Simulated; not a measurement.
H2O on the 1x1 (0001) surface of hcp Co, ferromagnetic, one in a 2x2 cell, energies for each (21.5 Å²). Energies are against H2O(g), without zero-point or thermal terms; each row is named by its start. No converged result for: 2 more starts.

Level of theory: PBE (plane waves to 420 eV, PAW).

Model: 19-atom slab, 6.0 Å thick at the start under the adsorbate (thin: gaps and levels are the slab's own), 7x7x1 mesh, Fermi-Dirac 0.1 eV, dipole correction, 8 atoms held, the rest relaxed; each run with such symmetry as its start has; spin-polarised, no spin-orbit, no U, no dispersion correction.

A negative adsorption energy means that the adsorbate is more stable on the surface than in its reference. Starts that drift may end in the same place. Heights count from the host atoms within 0.3 Å of the top one.

```
starting site    E_ads (eV)  height (Å)  nearest host atom (Å)  bonded to  Δ work function (eV)  lateral drift (Å)  moment (μB)
---------------  ----------  ----------  ---------------------  ---------  --------------------  -----------------  -----------
top Co                -0.22        2.43                Co 2.34         Co                 -0.97                0.1         26.7
hollow Co-Co-Co       -0.22        2.43                Co 2.35         Co                 -0.97                1.3         26.7
```
